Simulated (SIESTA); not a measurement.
A self-consistent single point of LiMg (P1, 4 atoms in the cell) with SIESTA.

Method: GGA PBEsol, numerical atomic orbitals TZP, PseudoDojo PBEsol standard norm-conserving potentials (rewritten from UPF to PSML) run with SIESTA.

The change in words: lattice scaled by 0.98. Reference geometry:
```yaml
crystal:
  lattice:
    - [5.69707, -1.54409, 0.00000]
    - [5.69707, 1.54409, 0.00000]
    - [-2.44633, 0.00000, 4.76380]
  atoms:
    - { symbol: Li, position: [0.38775, 0.35468, 0.71732] }
    - { symbol: Li, position: [0.60372, 0.63891, 0.28972] }
    - { symbol: Mg, position: [0.13178, 0.12768, 0.79860] }
    - { symbol: Mg, position: [0.87675, 0.87872, 0.19436] }
```

Reference input (self-consistent single point, DFT, GGA PBEsol, numerical atomic orbitals TZP, PseudoDojo PBEsol standard norm-conserving potentials (rewritten from UPF to PSML)): XC.functional = GGA; XC.authors = PBEsol; potentials = PseudoDojo PBEsol standard; PAO.BasisSize = TZP; PAO.EnergyShift = 0.005 Ry; MeshCutoff = 350 Ry; kgrid.MonkhorstPack = 7 7 4; OccupationFunction = FD; ElectronicTemperature = 0.136 eV; PAO.Polarization.NonPerturbative = true; MaxSCFIterations = 150; SCF.Mixer.Method = Pulay. This run's input differs from it in these lines:

```diff
@@ -12,5 +12,5 @@
 %block LatticeVectors
-     5.697075000   -1.544090000    0.000000000
-     5.697075000    1.544090000    0.000000000
-    -2.446326000    0.000000000    4.763797000
+     5.583134000   -1.513208000    0.000000000
+     5.583134000    1.513208000    0.000000000
+    -2.397399000    0.000000000    4.668521000
 %endblock LatticeVectors
```

Log, with long lists cut:

```
        iscf     Eharris(eV)        E_KS(eV)     FreeEng(eV)     dDmax    Ef(eV) dHmax(eV)
   scf:    1    -3597.645096    -3614.570239    -3614.687668  1.822115 -5.286974  5.572089
   scf:    2    -3615.132659    -3614.859730    -3614.978538  0.069068 -5.282022  4.672780
   scf:    3    -3615.549294    -3615.371751    -3615.488357  0.368291 -5.299189  0.557313
   scf:    4    -3615.391879    -3615.383478    -3615.502053  0.060793 -5.306214  0.422218
   scf:    5    -3615.385361    -3615.384807    -3615.504131  0.035036 -5.317348  0.045646
   scf:    6    -3615.385505    -3615.385255    -3615.504508  0.004949 -5.320861  0.016109
   scf:    7    -3615.385075    -3615.385172    -3615.504514  0.002834 -5.321009  0.006906
   scf:    8    -3615.385241    -3615.385208    -3615.504518  0.001386 -5.322391  0.001257
   scf:    9    -3615.385206    -3615.385207    -3615.504518  0.000028 -5.322405  0.001039
   scf:   10    -3615.385203    -3615.385205    -3615.504518  0.000071 -5.322524  0.000162
SCF Convergence by DM+H criterion
max |DM_out - DM_in|         :     0.0000713145
max |H_out - H_in|      (eV) :     0.0001615247
SCF cycle converged after 10 iterations

Using DM_out to compute the final energy and forces

siesta: E_KS(eV) =            -3615.3852

siesta: E_KS - E_eggbox =     -3615.3852

siesta: Atomic forces (eV/Ang):
     1    0.259607    0.058862   -0.302873
     2    0.171060   -0.075305    0.050236
     3   -0.469995    0.047954   -0.184154
     4    0.036411   -0.031083    0.431682
   Tot   -0.002917    0.000427   -0.005110
   Max    0.469995
   Res    0.231984    sqrt( Sum f_i^2 / 3N )
   Max    0.469995    constrained

Stress tensor Voigt[x,y,z,yz,xz,xy] (kbar):      -24.44      -46.34      -21.58       -0.93       -5.78        2.48
(Free)E + p*V (eV/cell)    -3613.9888
   [... lines left out ...]
siesta: FreeEng =     -3615.504518
   [... lines left out ...]
siesta:    -0.015255    0.001547   -0.003605
siesta:     0.001547   -0.028920   -0.000579
siesta:    -0.003605   -0.000579   -0.013468

siesta: Cell volume =         78.883467 Ang**3

siesta: Pressure (static):
siesta:                Solid            Molecule  Units
siesta:           0.00020927          0.00016174  Ry/Bohr**3
siesta:           0.01921423          0.01485044  eV/Ang**3
siesta:          30.78459559         23.79303337  kBar
```

The run converged in 10 iterations. Against the reference run the free energy goes up by 16.2 meV/atom, the pressure goes from 1.19 to 3.08 GPa and the largest force goes from 0.414 to 0.507 eV/Å.

The starting cell comes from a database of computed structures (which also holds hypothetical and non-ambient phases and stackings), without a prior relaxation at this level. Its atoms were displaced at random from the sites of space group no. 12. For this run, on top of that: lattice scaled by 0.98. Values carry the incompleteness of an atom-centred basis. With a pressure of about 3 GPa the cell is away from its equilibrium volume at this level.

Cost on one core of a shared machine: roughly 60 s.
